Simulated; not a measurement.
CeC2 (I4/mmm, No. 139; cell taken from a computed entry)

Calculation: r²SCAN-D4 (PAW).

Numerical settings: plane-wave cutoff 500 eV, 14×14×14 k mesh, Fermi–Dirac smearing 0.05 eV, no spin polarisation, scalar-relativistic PAW data made under PBE.

Cell (relaxed at this level):

```
CeC2
1.0
   -1.87777     1.87777     3.14240
    1.87777    -1.87777     3.14240
    1.87777     1.87777    -3.14240
Ce C
1 2
Direct
  0.00000   0.00000   0.00000
  0.60378   0.60378   0.00000
  0.39622   0.39622   0.00000
```

* **volume per atom**: 14.77 Å³/atom
* **lattice constant a**: 3.756 Å
* **lattice parameter c**: 6.285 Å

Note: the relaxation could not lower the start's symmetry, so the cell can be a saddle point above a distorted one; the 4f shell is treated without U or exact exchange, so its levels and filling can be wrong. The run is non-magnetic, whereas real CeC2 has local 4f moments on Ce; with these suppressed, the 4f electron takes part in bonding and the cell comes out too small.

Spin–orbit coupling is not included.

The computed numbers hold no vibrational or temperature effects.

Cost on a shared machine: roughly 80 core-seconds.
